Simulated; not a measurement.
A geometry from early in the relaxation of NH3 on the (000-1) surface of wurtzite GaN (2x2 with 3 H on 4 top atoms; a constructed slab, bottom: 3 H on 4 bottom sites), one in a cell of 36 Å², started at the site 'hollow H'.

Host crystal: wurtzite GaN, with a band gap (PBE, scalar-relativistic without spin-orbit coupling).

```xyz
50
Lattice="6.4370 0.0000 0.0000 -3.2185 5.5746 0.0000 0.0000 0.0000 33.0000" Properties=species:S:1:pos:R:3 pbc="T T T"
Ga     1.5794     0.9463    11.0818
Ga     4.8575     0.9463    11.0817
Ga     0.0000     3.6820    11.0817
Ga     3.2184     3.7164    11.5289
N     -0.0001     1.8582    11.8606
N      3.2185     1.8404    11.8298
N     -1.5939     4.6544    11.8298
N      1.5938     4.6544    11.8297
Ga     0.0000     1.8582    13.8103
Ga     3.2185     1.8582    13.8103
Ga    -1.6092     4.6455    13.8103
Ga     1.6092     4.6455    13.8103
N      1.6092     0.9291    14.4566
N      4.8277     0.9291    14.4566
N      0.0000     3.7164    14.4566
N      3.2185     3.7164    14.4566
Ga     1.6081     0.9286    16.4152
Ga     4.8291     0.9261    16.4170
Ga     0.0025     3.7191    16.4179
Ga     3.2166     3.7182    16.4327
N      0.0006     1.8596    17.0680
N      3.2182     1.8551    17.0590
N     -1.6077     4.6471    17.0689
N      1.6085     4.6465    17.0777
Ga    -0.0084     1.8725    19.0265
Ga     3.2284     1.8565    19.0135
Ga    -1.6039     4.6357    19.0287
Ga     1.6080     4.6462    19.0482
N      1.6087     0.9351    19.6749
N      4.8297     0.9418    19.6835
N     -0.0039     3.7168    19.7023
N      3.2269     3.7016    19.6467
Ga     1.5983     0.9381    21.6024
Ga     4.8449     0.8597    21.6501
Ga     0.0673     3.7901    21.6866
Ga     3.1595     3.7350    21.5984
N      0.0010     1.8814    22.2632
N      3.2224     1.8517    22.2460
N     -1.6605     4.6472    22.1580
N      1.6690     4.6488    22.2462
H      1.6057     0.9311     9.5208
H      4.8312     0.9312     9.5208
H     -0.0001     3.7123     9.5208
H      0.0211     1.8440    23.2885
H      3.2035     1.8668    23.2726
H     -1.6614     4.6554    23.1771
N     -0.0504     4.6020    24.3969
H      0.9820     4.6177    24.5093
H     -0.4614     5.4637    24.7648
H     -0.4689     3.7895    24.8565
```

Set-up: 50 atoms, 13.8 Å thick at the start with caps and adatoms under the adsorbate (thin: gaps and levels are the slab's own); mesh 4x4x1; 0.01 eV smearing; dipole correction on; one frame; no symmetry held; no spin, no spin-orbit, no U, no dispersion correction.

### Question
Which of the free atoms feel forces over three tenths of the largest in PBE run with an electronic-structure code, and what are they? Held atoms (counted from 1): 1, 2, 3, 4, 5, 6, 7, 8, 9, 10, 11, 12, 13, 14, 15, 16, 41, 42, 43.

### Answer


```csv
atom,Fx (eV/Å),Fy,Fz
N47,0.34,-0.07,0.88
H48,-0.76,-0.06,-0.30
H50,0.19,0.23,0.38
H49,0.14,-0.20,0.29
```
